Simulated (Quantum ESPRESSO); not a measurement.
Worked example: self-consistent single point of KHgF₃ (Cmm2, 5 atoms in the cell) in Quantum ESPRESSO.

Method: LDA (PZ), GBRV 1.5 ultrasoft (LDA) pseudopotentials (plane waves; Quantum ESPRESSO 7.5).

The change in words: 1 x 1 x 1 supercell, one K atom moved by 0.02 angstrom along z; occupations: fixed → smearing; nbnd: 27 → default; smearing: default → fd; degauss: default → 0.0036749 Ry. Reference geometry:
```yaml
crystal:
  lattice:
    - [3.19236, -3.19847, 0.00000]
    - [3.19236, 3.19847, 0.00000]
    - [0.00000, 0.00000, 4.51082]
  atoms:
    - { symbol: K, position: [0.00000, 0.00000, 0.50000] }
    - { symbol: Hg, position: [0.50000, 0.50000, 0.00000] }
    - { symbol: F, position: [0.00000, 0.50000, 0.00000] }
    - { symbol: F, position: [0.50000, 0.00000, 0.00000] }
    - { symbol: F, position: [0.50000, 0.50000, 0.50000] }
```

Reference input (self-consistent single point, DFT, LDA (PZ), plane waves, GBRV 1.5 ultrasoft (LDA) pseudopotentials): ecutwfc = 40 Ry; ecutrho = 200 Ry; occupations = fixed; potentials = {K: k_lda_v1.4.uspp.F.UPF, Hg: hg_lda_v1.uspp.F.UPF, F: f_lda_v1.4.uspp.F.UPF}; K_POINTS = automatic 3 3 3 0 0 0; nbnd = 27; conv_thr = 1e-10 Ry; mixing_beta = 0.3. This run's input differs from it in these lines:

```diff
@@ -14,4 +14,5 @@
    ecutrho = 200
-   occupations = 'fixed'
-   nbnd = 27
+   occupations = 'smearing'
+   smearing = 'fd'
+   degauss = 0.0036749
 /
@@ -26,3 +27,3 @@
 ATOMIC_POSITIONS {crystal}
-K     0.00000000    0.00000000    0.50000000
+K     0.00000000    0.00000000    0.50443400
 Hg    0.50000000    0.50000000    0.00000000
```

Output, abridged:

```
     Self-consistent Calculation

     iteration #  1     ecut=    40.00 Ry     beta= 0.30

     total energy              =    -310.27407235 Ry
     estimated scf accuracy    <       0.45440513 Ry

     iteration #  2     ecut=    40.00 Ry     beta= 0.30

     total energy              =    -310.36289313 Ry
     estimated scf accuracy    <       0.04812692 Ry

     iteration #  3     ecut=    40.00 Ry     beta= 0.30

     total energy              =    -310.35630287 Ry
     estimated scf accuracy    <       0.01941883 Ry

   [... 7 blocks of this kind left out ...]

     iteration # 11     ecut=    40.00 Ry     beta= 0.30

     total energy              =    -310.35896940 Ry
     estimated scf accuracy    <          3.5E-09 Ry

     iteration # 12     ecut=    40.00 Ry     beta= 0.30
     End of self-consistent calculation

     the Fermi energy is     3.2177 ev

!    total energy              =    -310.35896941 Ry
     estimated scf accuracy    <          4.6E-11 Ry
     smearing contrib. (-TS)   =      -0.00000506 Ry
     internal energy E=F+TS    =    -310.35896435 Ry

     convergence has been achieved in  12 iterations

     Forces acting on atoms (cartesian axes, Ry/au):

     atom    1 type  1   force =     0.00000000    0.00000000    0.00022124
     atom    2 type  2   force =     0.00000000    0.00000000    0.00046750
     atom    3 type  3   force =     0.00000000    0.00000000   -0.00040627
     atom    4 type  3   force =     0.00000000    0.00000000   -0.00040627
     atom    5 type  3   force =     0.00000000    0.00000000    0.00012381

     Total force =     0.000783     Total SCF correction =     0.000010

          total   stress  (Ry/bohr**3)                   (kbar)     P=      -35.61
  -0.00024394   0.00000000   0.00000000          -35.89        0.00        0.00
   0.00000000  -0.00024485   0.00000000            0.00      -36.02        0.00
   0.00000000   0.00000000  -0.00023737            0.00        0.00      -34.92

   JOB DONE.
```

The run converged in 12 iterations. Against the reference run the free energy stays essentially unchanged (within 1 meV/atom), the pressure stays at -3.56 GPa, the largest force goes from 0.000 to 0.012 eV/Å and the gap on the mesh stays at 0.848 eV.

The starting cell comes from a database of computed structures (which also holds hypothetical and non-ambient phases and stackings), without a prior relaxation at this level. Its lattice was rescaled by up to half a per cent. For this run, on top of that: 1 x 1 x 1 supercell, one K atom moved by 0.02 angstrom along z. Spin-orbit coupling is off. With a pressure of about -4 GPa the cell is away from its equilibrium volume at this level.

Cost on one core of a shared machine: roughly 30 s.
